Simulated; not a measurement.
What strain tensor (xx, yy, zz, yz, xz, xy) = (−0.37, +1.17, −1.53, +0.42, +0.91, −0.78) % does to SnSe2

Base system: SnSe$_{2}$ in the CdI2 type structure (space group P-3m1, No. 164; a = 3.8258 Å, c = 6.2309 Å; layered, stacked along the Cartesian z axis). Axes: x lies along a and z along c of the hexagonal cell.

Modification: the symmetric strain tensor [-0.0037 -0.0078 0.0091; -0.0078 0.0117 0.0042; 0.0091 0.0042 -0.0153], atoms relaxed at fixed cell.

Calculations: r2SCAN+rVV10 (plane waves to 500 eV, PAW, scalar-relativistic without spin-orbit coupling). Γ-centred 10×10×6 mesh, Fermi–Dirac width 0.05 eV.

The shortest interatomic distance decreases by 0.020 Å to 2.693 Å and the energy rises by 2.6 meV/atom. The pressure (mean of the normal stresses, compression positive) goes from zero to -0.7 kbar and the band gap drops by 0.17 eV, from 0.94 eV to 0.77 eV. The gap character comes out as indirect, k = (0.100, -0.200, 0) in the run's primitive reciprocal basis → k = (0.400, 0, -1/3) in the run's primitive reciprocal basis and the smallest direct gap decreases by 0.16 eV (1.49 eV → 1.33 eV). The largest internal atomic displacement comes out as 0.031 Å and the stress (xx, yy, zz, yz, xz, xy; compression positive) amounts to (0.32, -0.92, 0.39, -0.11, -0.21, 0.61) GPa.

Whether these cells are dynamically stable was not tested. Labels are those of the standard path for the cell's own space group.

The program is a quantum-chemistry and plane-wave code.
